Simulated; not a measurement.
## Effect of pressure 50 GPa on CuI

Start from CuI in the zinc blende structure (space group F-43m, No. 216; a = 6.0228 Å).

Now apply this change: cell and atoms relaxed at a pressure of 50 GPa.

Level of theory: r2SCAN (PAW; 500 eV plane waves; without spin-orbit coupling). Γ-centred 10×10×10 mesh, Fermi–Dirac width 0.05 eV.

```tsv
quantity	base	changed	shift
volume per atom	27.31 Å³	18.21 Å³	-9.10 Å³
density	5.79 g/cm³	8.69 g/cm³	+2.90 g/cm³
lattice parameter a	6.023 Å	5.261 Å	-0.7614 Å
band gap	1.67 eV	1.87 eV	+0.20 eV
gap character	direct at Γ	indirect, Γ → near X	–
smallest direct gap	1.67 eV	3.23 eV	+1.56 eV
valley order (the lowest conduction-band minima on the path, energy above the VBM, named in the base's zone)	Γ 1.67 eV; L along ⟨111⟩ 2.57 eV; X along ⟨100⟩ 2.90 eV	a point along ⟨100⟩, 0.94 of the way from Γ to X, 1.87 eV; L along ⟨111⟩ 2.86 eV; Γ 3.23 eV	–
```

Final structure:

```
CELL_PARAMETERS angstrom
      0.00000     2.63070     2.63070
      2.63070     0.00000     2.63070
      2.63070     2.63070     0.00000
ATOMIC_POSITIONS crystal
  I  0.75000 0.75000 0.75000
  Cu 0.00000 0.00000 0.00000
```

Spin-orbit coupling, missing from the scalar runs, can matter with I. Load acts through the strain it causes; cell and atoms are relaxed under it. No phonon test of stability was made. Tetrahedral semiconductors of this kind turn to denser phases somewhere between about 1 and 50 GPa; those were not computed. CuI itself leaves the zinc blende structure far below 50 GPa, so the compressed cell here is hypothetical. All final runs are without spin polarisation.
